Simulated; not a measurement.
**How far PBE and r2SCAN part for Cu3Au**

Base system: Cu3Au in the Cu3Au type structure (space group Pm-3m, No. 221; a = 3.781 Å).

(Cell as relaxed with PBE.)

Levels (PAW): PBE (420 eV, no SOC); r2SCAN (500 eV, no spin-orbit coupling).

Each level relaxes its own structure.

```tsv
quantity	PBE	r2SCAN
volume per atom	13.51 Å³	?
lattice parameter a	3.781 Å	?
band gap	zero	?
```

Problem. Given the PBE results, estimate those of r2SCAN.

Solution. 
- volume per atom, r2SCAN: 13.02 Å³
- lattice parameter a, r2SCAN: 3.735 Å
- band gap, r2SCAN: zero

PBE's volume per atom lies 0.484 Å³ above r2SCAN's (3.7 %); PBE's lattice parameter a lies 0.046 Å above r2SCAN's (1.2 %); the two agree on the band gap. Neither level is exact; r2SCAN is the comparison here, not a measurement.

No phonon test of stability was made. The final runs are not spin-polarised.
